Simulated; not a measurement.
Start of a relaxation of corundum strained to zinc-blende GaSb (strained as in a stack):

```
CELL_PARAMETERS angstrom
      5.07258     0.00000     0.00000
     -2.53629     4.39298     0.00000
      0.00000     0.00000    12.76507
ATOMIC_POSITIONS crystal
  Al 0.00000 0.00000 0.35213
  Al 0.66667 0.33333 0.18547
  Al 0.33333 0.66667 0.31453
  Al 0.66667 0.33333 0.48120
  O  0.69381 0.00000 0.25000
  O  0.30620 0.30620 0.25000
  O  0.63953 0.66667 0.41667
  O  0.33333 0.97286 0.41667
  O  0.02714 0.36047 0.41667
  O  0.00000 0.69380 0.25000
  Al 0.66667 0.33333 0.68547
  Al 0.33333 0.66667 0.51880
  Al 0.00000 0.00000 0.64787
  Al 0.33333 0.66667 0.81453
  O  0.36047 0.33333 0.58333
  O  0.97286 0.63953 0.58333
  O  0.30620 0.00000 0.75000
  O  0.00000 0.30620 0.75000
  O  0.69380 0.69380 0.75000
  O  0.66667 0.02714 0.58333
  Al 0.33333 0.66667 0.01880
  Al 0.00000 0.00000 0.85213
  Al 0.66667 0.33333 0.98120
  Al 0.00000 0.00000 0.14787
  O  0.02714 0.66667 0.91667
  O  0.63953 0.97286 0.91667
  O  0.97286 0.33333 0.08333
  O  0.66667 0.63953 0.08333
  O  0.36047 0.02714 0.08333
  O  0.33333 0.36047 0.91667
```

These are PBE (plane waves to 420 eV, PAW) values and carry that method's errors. Spin–orbit coupling is left out. Its k-point mesh 6×6×2, Fermi–Dirac width 0.01 eV.

Held fixed: cell quantities a, b, gamma; free forces relaxed under 0.02 eV/Å.

Q: What does it relax into, and how much energy is released?

A: The energy falls by 0.134 eV, and the end has space group R-3c, which the start had and the run cannot lower.

```
CELL_PARAMETERS angstrom
      5.07258     0.00000     0.00000
     -2.53629     4.39298     0.00000
      0.00000     0.00000    12.80507
ATOMIC_POSITIONS crystal
  Al 0.00000 0.00000 0.35451
  Al 0.66667 0.33333 0.18784
  Al 0.33333 0.66667 0.31216
  Al 0.66667 0.33333 0.47883
  O  0.69675 0.00000 0.25000
  O  0.30325 0.30325 0.25000
  O  0.63658 0.66667 0.41667
  O  0.33333 0.96991 0.41667
  O  0.03009 0.36342 0.41667
  O  0.00000 0.69675 0.25000
  Al 0.66667 0.33333 0.68784
  Al 0.33333 0.66667 0.52117
  Al 0.00000 0.00000 0.64549
  Al 0.33333 0.66667 0.81216
  O  0.36342 0.33333 0.58333
  O  0.96991 0.63658 0.58333
  O  0.30325 0.00000 0.75000
  O  0.00000 0.30325 0.75000
  O  0.69675 0.69675 0.75000
  O  0.66667 0.03009 0.58333
  Al 0.33333 0.66667 0.02117
  Al 0.00000 0.00000 0.85451
  Al 0.66667 0.33333 0.97883
  Al 0.00000 0.00000 0.14549
  O  0.03009 0.66667 0.91667
  O  0.63658 0.96991 0.91667
  O  0.96991 0.33333 0.08333
  O  0.66667 0.63658 0.08333
  O  0.36342 0.03009 0.08333
  O  0.33333 0.36342 0.91667
```
